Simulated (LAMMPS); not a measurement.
MD of CdTe (zinc blende) with 50 % of Cd sites Hg at zero pressure over temperature, 4096 atoms; each row names its start.

All values are model results, not measurements: classical MD, pair style sw, file CdTeZnSeHgS0.sw (LAMMPS).

| T (K), start | state | volume | enthalpy | first peak of g(r), Hg-Te | coordination number of Hg by Te | D(Cd) | D(Hg) | D(Te) |
|---|---|---|---|---|---|---|---|---|
| 300, crystal | crystal; no diffusion seen in 30 ps | 34.0360 ± 0.0006 Å³/atom | -1.7874 ± 0.0001 eV/atom | 2.80 Å, height 15.5 | 4.00 (counted to 3.90 Å) | - | - | - |
| 800, crystal | crystal; no diffusion seen in 30 ps | 34.311 ± 0.001 Å³/atom | -1.6502 ± 0.0001 eV/atom | 2.81 Å, height 9.6 | 4.00 (counted to 3.98 Å) | - | - | - |
| 1090, melt | liquid | 35.32 ± 0.02 Å³/atom | -1.2783 ± 0.0010 eV/atom | 2.94 Å, height 3.7 | 3.64 (counted to 3.78 Å) | (2.01 ± 0.07) × 10^-5 cm²/s | (3.4 ± 0.1) × 10^-5 cm²/s | (2.08 ± 0.07) × 10^-5 cm²/s |
| 1320, melt | liquid | 36.46 ± 0.02 Å³/atom | -1.1718 ± 0.0004 eV/atom | 2.94 Å, height 3.5 | 3.43 (counted to 3.78 Å) | (5.0 ± 0.1) × 10^-5 cm²/s | (7.2 ± 0.3) × 10^-5 cm²/s | (4.95 ± 0.10) × 10^-5 cm²/s |
| 1610, melt | liquid | 38.82 ± 0.04 Å³/atom | -1.0539 ± 0.0009 eV/atom | 2.97 Å, height 3.0 | 3.14 (counted to 3.78 Å) | (9.1 ± 0.3) × 10^-5 cm²/s | (1.26 ± 0.02) × 10^-4 cm²/s | (8.9 ± 0.1) × 10^-5 cm²/s |

Caution (rows 300, crystal; 800, crystal): the random arrangement on this lattice is imposed, and need not be a phase that exists in equilibrium.

Caution (rows 800, crystal; 1090, melt; 1320, melt; 1610, melt): a run this short can hold a crystal over, or a liquid under, the potential's own melting point, which these runs don't give.

Caution (rows 1090, melt; 1320, melt; 1610, melt): the real alloy melts over a range of temperatures, with solid and liquid of different composition, and loses mercury when open.

States go by the mean squared displacement: a species diffuses where it passes 1.5 Å², still rises and gives D over 1e-6 cm²/s; a crystal has left its structure where atoms lie 0.35 Å off their sites on average or a cubic box changes its shape by 3 %, or the axial ratios of another lie 8 % off the starting cell's, which the potential's own relaxation can also do.

Errors of D are the spread over four groups of atoms in one short run; a floor of about 5 %, a picked value, is safer.

Uncertainties are statistical and leave out the potential's own error.
